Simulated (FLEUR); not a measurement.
Input and output of a self-consistent single point for RuAl (Pm-3m, 2 atoms in the cell) (FLEUR).

Method of the run: LDA (Perdew-Zunger), all-electron FLAPW (FLEUR), scalar-relativistic valence in FLEUR.

```xyz
2
Lattice="2.9915 0.0000 0.0000 0.0000 2.9915 0.0000 0.0000 0.0000 2.9915" Properties=species:S:1:pos:R:3 pbc="T T T"
Al     1.4957     1.4957     1.4957
Ru     0.0000     0.0000     0.0000
```

Reference input (self-consistent single point, DFT, PBE, all-electron FLAPW (FLEUR), scalar-relativistic valence): Kmax = 4.5 1/bohr; GmaxXC = 18 1/bohr; xcFunctional = pbe; jspins = 1; l_soc = F; mode = gauss; fermiSmearingEnergy = 0.00999582 Htr; mesh (inpgen div1-3) = 9 9 9; inpgen gamma flag = false; Gmax = 18 1/bohr; numbands = 0; maxIterBroyd = 15. This run's input differs from it in these lines:

```diff
@@ -14,2 +14,3 @@
 &comp jspins=1 /
+&exco xctyp='pz' /
 &kpt div1=9 div2=9 div3=9 /
@@ -26,3 +27,3 @@
       <coreElectrons ctail="T" frcor="F" kcrel="0" coretail_lmax="0"/>
-      <xcFunctional name="pbe" relativisticCorrections="F"/>
+      <xcFunctional name="pz" relativisticCorrections="F"/>
       <magnetism jspins="1"/>
```

Output (repeated stretches shortened):

```
 Iteration:     1   Distance:      15.67675225 me/bohr^3
 Iteration:     2   Distance:      13.18383194 me/bohr^3
 Iteration:     3   Distance:       5.37085331 me/bohr^3
 Iteration:     4   Distance:       6.35112783 me/bohr^3
 Iteration:     5   Distance:       1.76665924 me/bohr^3
   [... 6 lines left out ...]
 Iteration:    12   Distance:       0.00111181 me/bohr^3
 Iteration:    13   Distance:       0.00004235 me/bohr^3
 Iteration:    14   Distance:       0.00002223 me/bohr^3
 Iteration:    15   Distance:       0.00000049 me/bohr^3
 Run finished successfully
 Stop message:
   Structural relaxation: Done

[file out, last iteration]
             iter=     16
[...]
          total density-effective poten   -7.7722634024E+03
          total charge density-energy d   -1.4716240076E+02
 Updated energy parameters for spin:           1
[...]
 fermi energy and band-weighting factors:

[...]
FERMIE:
          first approx. to ef    (T=0)  :   0.436755 htr   (energy of the highest occ. eigenvalue)
          number of occ. states  (T=0)  :        293
          first approx. to seigv (T=0)  :  -2.872035 htr
          sum of weights of occ. states :   8.518519
          sum of semicore charge        :   0.000000 e
          fermi energy=   0.43827 har   work function= -11.92605 ev
          number of valence electrons=  17.00000
     band-weighting factor for spin=    1
   [... lines left out ...]
          total moment                 =     0.00000
 Direct bandgap for spin            1 :    5.4698590473841735E-003  Htr
 ---->    free energy=                     -4769.3992317987 htr
   [... lines left out ...]
      extrapolation for T->0
 ---->    total electron energy=           -4769.3992317987 htr
 ***** TOTAL FORCES ON ATOMS *****
 TOTAL FORCE FOR ATOM TYPE=  1  X=  2.827   Y=  2.827   Z=  2.827
                       FX_TOT= 0.000000 FY_TOT= 0.000000 FZ_TOT= 0.000000
 TOTAL FORCE FOR ATOM TYPE=  2  X=  0.000   Y=  0.000   Z=  0.000
                       FX_TOT= 0.000000 FY_TOT= 0.000000 FZ_TOT= 0.000000
 Structural relaxation: Done
```

The run converged in 15 iterations. FLEUR gives forces in its relaxation mode, with a further iteration, so its stop message speaks of a relaxation. 

The starting cell has typed, rounded lattice constants, without a prior relaxation at this level. Its lattice was rescaled by a random factor within 2.5 % of one. Spin polarisation is off. With Gaussian smearing FLEUR leaves out the entropy term, so the total that the log calls a free energy is the internal energy. Values depend on the basis (sphere radii, cutoffs, local orbitals), which need not be converged. The log's line on a gap gives a spacing of levels on this mesh, which the program prints for metals too. Its work function is only the Fermi energy with the sign reversed, as a bulk crystal has no vacuum level to refer to. About 0.03 electrons of a core leak out of the atom's sphere.

Cost on one core of a shared machine: roughly 19 s.
